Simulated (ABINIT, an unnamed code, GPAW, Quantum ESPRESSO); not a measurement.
# One structure in several programs: GaCuGeSe4 (I-4, 7 atoms in the cell)

Self-consistent single point.

```yaml
crystal:
  lattice:
    - [-2.75320, 2.75320, 5.40529]
    - [2.75320, -2.75320, 5.40529]
    - [2.75320, 2.75320, -5.40529]
  atoms:
    - { symbol: Ga, position: [0.50000, 0.50000, 0.00000] }
    - { symbol: Cu, position: [0.25000, 0.75000, 0.50000] }
    - { symbol: Ge, position: [0.75000, 0.25000, 0.50000] }
    - { symbol: Se, position: [0.11400, 0.11832, 0.47142] }
    - { symbol: Se, position: [0.88168, 0.35310, 0.99568] }
    - { symbol: Se, position: [0.64690, 0.64258, 0.52858] }
    - { symbol: Se, position: [0.35742, 0.88600, 0.00432] }
```

Shared settings, as the unnamed code writes them: kpoints.mp_grid.grid = 2 2 2; scf.occupations.method = fixed. Potentials and cutoffs stand in the table.

```
code                                                                              model  pressure (GPa)  largest force (eV/Å)  gap on the mesh (eV)   cutoff
----------------  ---------------------------------------------------------------------  --------------  --------------------  --------------------  -------
unnamed                                                 PBEsol, PAW files made with PBE           -0.61                 0.147                 0.792  30.9 Ry
Quantum ESPRESSO  PBEsol, PseudoDojo standard norm-conserving (PBESOL) pseudopotentials           -0.55                 0.164                 0.772    95 Ry
ABINIT                               PBEsol, PAW (JTH v2.0 PBE PAW, files made for PBE)           -0.48                 0.158                 0.792    60 Ry
GPAW                              PBEsol, GPAW PAW datasets PBEsol (made by gpaw-setup)           -0.18                 0.159                 0.809   800 eV
```

Gaps are read on the mesh.

The spread over the programs that give each value: pressure within 0.43 GPa; largest force within 0.017 eV/Å; gap on the mesh within 0.037 eV.

The unnamed code's pressure is given at a fixed set of plane waves, as the other plane-wave codes print theirs; with its correction for the finite basis it is -0.58 GPa.

On the base mesh (3 3 3) the same programs gave: the unnamed code pressure -0.83 GPa, gap on the mesh 0.795 eV; Quantum ESPRESSO pressure -0.77 GPa, gap on the mesh 0.776 eV; ABINIT pressure -0.70 GPa, gap on the mesh 0.796 eV; GPAW pressure -0.41 GPa, gap on the mesh 0.814 eV. The largest force also depends on the mesh: on 3 3 3 it is 0.194 eV/Å in Quantum ESPRESSO and 0.207 eV/Å in GPAW, so the forces in the table are not converged with k-points, and the mesh moves them by more than the programs differ.

The starting cell comes from a database of computed structures (which also holds hypothetical and non-ambient phases and stackings), without a prior relaxation at this level.

Left out of this page: CP2K (on another mesh).

Keys are those of the unnamed code.
